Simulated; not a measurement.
Mg2Si under load (space group I4/mmm), r2SCAN with spin-orbit coupling, rigid bands. Condition of this run: uniaxial stress zz = -1 GPa (compression positive) (the target of the relaxation). Band gap 0.41 eV, N_c = 9.40e18 cm⁻³ and N_v = 3.13e19 cm⁻³ at 300 K, conductivity masses along y (a = (0.00, 3.16, 3.20) Å; b = (3.16, 0.00, 3.20) Å; c = (3.16, 3.16, 0.00) Å) of 0.317 mₑ (electrons) and 0.394 mₑ (holes). Take k_BT = 0.02585 eV.

**Question.** Find the intrinsic carrier density and the intrinsic Fermi level.

**Answer.** n_i = √(N_c N_v) exp(−E_g/2k_BT) = 1.72e19 × exp(−7.93) = 6.2e15 cm⁻³. The level lies (k_BT/2) ln(N_v/N_c) = 16 meV from mid-gap (positive towards the conduction band). Each 0.1 eV added to the gap lowers n_i by a factor of 6.9.

**Question.** What built-in voltage has an abrupt junction with N_A = 1e17 and N_D = 1e18 cm⁻³, all dopants ionised?

**Answer.** V_bi = E_g/e − (k_BT/e) ln(N_c N_v/(N_A N_D)) = 0.41 − 0.02585 × 7.99 = 0.20 V, for the computed gap.

**Question.** What thermal injection velocity √(2k_BT/πm) limits a ballistic channel along the direction named?

**Answer.** 9.56e6 cm/s for electrons and 8.57e6 cm/s for holes, a ratio of √(m_h/m_e) = 1.11, for dilute carriers.

Rigid bands with the computed gap; masses take one relaxation time for all states.
